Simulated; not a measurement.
Starting structure for Cu on the 1x1 (0001) surface of hcp Sc, one in a 2x2 cell, started at the site 'bridge Sc-Sc (span 3.3 Å)'.

```yaml
crystal:
  lattice:
    - [6.63969, 0.00000, 0.00000]
    - [-3.31984, 5.75014, 0.00000]
    - [0.00000, 0.00000, 27.00000]
  atoms:
    - { symbol: Sc, position: [0.33333, 0.16667, 0.35876] }
    - { symbol: Sc, position: [0.33333, 0.66667, 0.35876] }
    - { symbol: Sc, position: [0.83333, 0.16667, 0.35876] }
    - { symbol: Sc, position: [0.83333, 0.66667, 0.35876] }
    - { symbol: Sc, position: [0.16667, 0.33333, 0.45150] }
    - { symbol: Sc, position: [0.16667, 0.83333, 0.45150] }
    - { symbol: Sc, position: [0.66667, 0.33333, 0.45150] }
    - { symbol: Sc, position: [0.66667, 0.83333, 0.45150] }
    - { symbol: Sc, position: [0.33333, 0.16667, 0.54850] }
    - { symbol: Sc, position: [0.33333, 0.66667, 0.54850] }
    - { symbol: Sc, position: [0.83333, 0.16667, 0.54850] }
    - { symbol: Sc, position: [0.83333, 0.66667, 0.54850] }
    - { symbol: Sc, position: [0.16667, 0.33333, 0.64124] }
    - { symbol: Sc, position: [0.16667, 0.83333, 0.64124] }
    - { symbol: Sc, position: [0.66667, 0.33333, 0.64124] }
    - { symbol: Sc, position: [0.66667, 0.83333, 0.64124] }
    - { symbol: Cu, position: [0.16667, 0.08333, 0.73827] }
```

Computed with PBE (plane waves to 420 eV, PAW).

Model: 17-atom slab, 7.6 Å thick at the start under the adsorbate (thin: gaps and levels are the slab's own), 5x5x1 mesh, Fermi-Dirac 0.1 eV, dipole correction, 8 atoms held, the rest relaxed; symmetry of the start imposed; no spin, no spin-orbit, no U, no dispersion correction. Held atoms (counted from 1): 1, 2, 3, 4, 5, 6, 7, 8.

Which atoms move most when this structure relaxes, how far, and what energy is gained?

the energy falls by 0.72 eV. At the end it is bonded to 3 Sc. In PBE it is, or lies within 0.03 eV of, the lowest of the starts that converged. Moves over a fifth of the largest (Å, atoms counted from 1):

| atom | Δx | Δy | Δz |
|---|---|---|---|
| Cu17 | -0.82 | -0.47 | -0.70 |

Path of the relaxation:

```tsv
step	E − E_final (eV)	largest force component (eV/Å)
1	0.724	1.339
2	0.437	1.169
4	0.111	0.131
5	0.074	0.060
6	0.054	0.081
7	0.041	0.137
9	0.001	0.034
10	0.000	0.014
```
